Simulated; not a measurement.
Start of a relaxation of (MgSe)4/(CuBr)2 zinc blende (110) superlattice on CuBr (MgSe held in this type, which need not be the stable form):

```xyz
12
Lattice="4.0467 0.0000 0.0000 0.0000 5.7225 0.0000 0.0000 0.0000 12.7634" Properties=species:S:1:pos:R:3 pbc="T T T"
Mg     0.0000     0.0000     0.0000
Se     2.0234     1.4306     0.0000
Mg     2.0234     2.8613     2.1792
Se     0.0000     4.2919     2.1792
Mg     0.0000     0.0000     4.3583
Se     2.0234     1.4306     4.3583
Mg     2.0234     2.8613     6.5375
Se     0.0000     4.2919     6.5375
Cu     0.0000     0.0000     8.6388
Br     2.0234     1.4306     8.6388
Cu     2.0234     2.8613    10.6622
Br     0.0000     4.2919    10.6622
```

The numbers are results of PBE (plane waves to 420 eV, PAW), not measurements. No spin–orbit coupling. Its k-point mesh 6×4×2, Fermi–Dirac width 0.01 eV.

Held fixed: cell quantities a, b, angles; free forces relaxed under 0.02 eV/Å.

Task: What does it relax into, and how much energy is released?

Result: The energy falls by 0.328 eV, and the end has space group Pmn2_1, which the start had and the run cannot lower.

```xyz
12
Lattice="4.0467 0.0000 0.0000 0.0000 5.7225 0.0000 0.0000 0.0000 12.9542" Properties=species:S:1:pos:R:3 pbc="T T T"
Mg     0.0000    -0.0526     0.0197
Se     2.0234     1.4597    -0.0078
Mg     2.0234     2.7560     2.2114
Se     0.0000     4.3080     2.1980
Mg     0.0000    -0.1053     4.4239
Se     2.0234     1.4467     4.4372
Mg     2.0234     2.8087     6.6156
Se     0.0000     4.3210     6.6431
Cu     0.0000     0.0647     8.4580
Br     2.0234     1.4786     8.8800
Cu     2.0234     2.9260    11.1314
Br     0.0000     4.3399    10.7094
```
